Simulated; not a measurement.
Consider the following.

```yaml
crystal:
  lattice:
    - [3.23773, 0.00000, 0.00000]
    - [-1.61887, 2.80396, 0.00000]
    - [0.00000, 0.00000, 12.37009]
  atoms:
    - { symbol: Se, position: [0.66667, 0.33333, 0.36451] }
    - { symbol: W, position: [0.33333, 0.66667, 0.50000] }
    - { symbol: Se, position: [0.66667, 0.33333, 0.63549] }
    - { symbol: Se, position: [0.00000, 0.00000, 0.86440] }
    - { symbol: W, position: [0.66667, 0.33333, 0.00000] }
    - { symbol: Se, position: [0.00000, 0.00000, 0.13560] }
```

No spin polarisation.

Method: PBEsol-D3(BJ) (PAW, no SOC). Γ-centred 12×12×3 mesh, Fermi–Dirac width 0.05 eV.

**Question.** Predict the band gap and gap character.

**Answer.** The band gap is 0.71 eV and the gap character (in this cell's own zone, which can be folded) is indirect, Γ → K–Γ (41 % along).

Spin-orbit coupling, missing from the scalar runs, can matter with W. Stability against distortions was not tested. The cell was made from WSe$_{2}$ in the 2H-MoS2 type structure (space group P6_3/mmc, No. 194; layered, stacked along the Cartesian z axis) by this change: the layers are restacked (two layers a cell, second shifted by a/√3 one way, start P-6m2; a/√3 is a third of the long diagonal of a hexagonal layer's cell, and shifts in brackets are in units of the in-plane vectors) and relaxed.
